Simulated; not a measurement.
Starting geometry of a relaxation of a model of amorphous Ge$_{12}$Sb$_{12}$Te$_{30}$Ga$_{3}$, as a machine-learned potential (CHGNet) left it. It is a model cell: composition and starting density were chosen by hand, and all elements were melted together.

```xyz
57
Lattice="12.2246 0.0000 0.0000 0.0000 12.2246 0.0000 0.0000 0.0000 12.2246" Properties=species:S:1:pos:R:3 pbc="T T T"
Ge     9.9097     9.3904     8.1104
Ge     8.5735     0.7879     2.2107
Ge     7.2899     7.9516    10.9893
Ge     1.8759     8.2966    10.2284
Ge     2.7522     4.2024     2.7990
Ge     7.3027     0.1019     6.5653
Ge     5.0477     3.7679     7.8906
Ge     3.6753     4.7842    11.1598
Ge     4.6599     7.2943     7.3817
Ge     2.8656     0.9437     5.5568
Ge     6.7696     4.8277     4.5119
Ge     9.0183     6.8248     0.7249
Sb     9.9483     8.3850     5.4462
Sb    10.7825     9.2560     0.2936
Sb    10.9256     0.3649     4.9421
Sb    11.8634     2.7975     0.0321
Sb     0.0939     7.2106     1.8121
Sb     2.2738     1.6222     9.2860
Sb     9.5435     1.1959     9.0568
Sb    10.7832     5.6269     6.0984
Sb     6.3767     3.7492    11.8935
Sb     1.9849    10.6050     6.4462
Sb     0.6268    11.1707     1.3633
Sb     7.7573     3.9940     8.4354
Te     6.7330     2.6862     2.4791
Te     7.9078    10.2591     9.7727
Te     0.9689     5.8465     4.2146
Te     4.2740     3.5503     5.1903
Te     4.7207     5.5347     1.4039
Te     8.2783     6.6621     7.4149
Te     5.8158     9.8684     7.3432
Te     2.1660     1.6084     1.5244
Te     1.8795     7.8752     7.4713
Te    11.2696     7.8884     9.9908
Te     2.6035     8.8574     1.2664
Te    11.5019    11.6031     7.8342
Te     2.6649    11.1274    10.2363
Te     5.0913     7.2890     4.6346
Te     1.0344     5.3484    11.9566
Te     4.7363     7.3916    10.3108
Te     6.2990     0.9139    11.6951
Te    10.8144     3.6665     8.5005
Te    10.7854    12.2220    11.5919
Te     4.9217     1.0734     7.9544
Te     9.2834     4.3628    11.8674
Te     8.1716     2.6126     5.9103
Te    10.6343     2.4585     2.6964
Te     0.2896    10.1068     4.1237
Te     6.9917     8.9495     1.2944
Te     2.4512     4.3741     8.5765
Te     0.6081     2.3630     5.5730
Te     4.6504    11.8305     3.5701
Te     9.1015     6.2659     3.4645
Te     8.4587    10.9780     4.3358
Ga     4.7602    10.3675     1.3670
Ga     4.2952     9.7560     5.1740
Ga     3.6492     1.0088    11.6256
```

These are PBE-D3(BJ), scalar-relativistic without spin-orbit coupling, PAW (unnamed code default set, large-core Te) (plane waves to 420 eV) values and carry that method's errors. Sampling: one k-point at (1/4, 1/4, 1/4); Fermi-Dirac width 0.05 eV; collinear spin, started from a total moment of 1 μB (the moments died out). One k-point is coarse where levels lie close to the Fermi energy, as here: forces can move by some tenths of an eV/Å on a denser mesh. The cell may change its volume and shape.

Neighbours within Ge-Ge 2.85 Å, Ge-Sb 3.11 Å, Ge-Te 3.10 Å, Ge-Ga 2.90 Å, Sb-Sb 3.12 Å, Sb-Te 3.30 Å, Sb-Ga 3.13 Å, Te-Te 3.31 Å, Te-Ga 3.12 Å, Ga-Ga 2.93 Å count as bonded.

### Question
What does the relaxation do?

### Answer
The energy falls by 153 meV/atom in 54 steps, and the largest force component goes from 1.07 to 0.019 eV/Å. Self-consistency was reached. The volume changes by -7.0 %, to 1699.2 Å³ (the energy change holds a step of up to some meV/atom where a fresh plane-wave basis is taken at the new cell). Stress components of up to 0.0 GPa stay. Mean coordination at one set of cut-offs (metal atoms count anions alone where O, N, F or Cl are present): Ge 4.17 to 3.58, Sb 4.58 to 3.92, Te 3.20 to 3.03, Ga 3.67 to 4.33.

### Question
Which 6 atoms move most, and how (Å, apart from the cell's own change and a common shift)?

### Answer

| atom | dx | dy | dz |
|---|---|---|---|
| Ge12 | -1.99 | 0.57 | 0.96 |
| Sb14 | -1.09 | -1.13 | 1.61 |
| Ga55 | -0.30 | 0.75 | -1.58 |
| Sb21 | 0.55 | 1.41 | 0.15 |
| Te34 | -0.68 | -0.04 | 1.28 |
| Te53 | 0.83 | -1.00 | -0.62 |
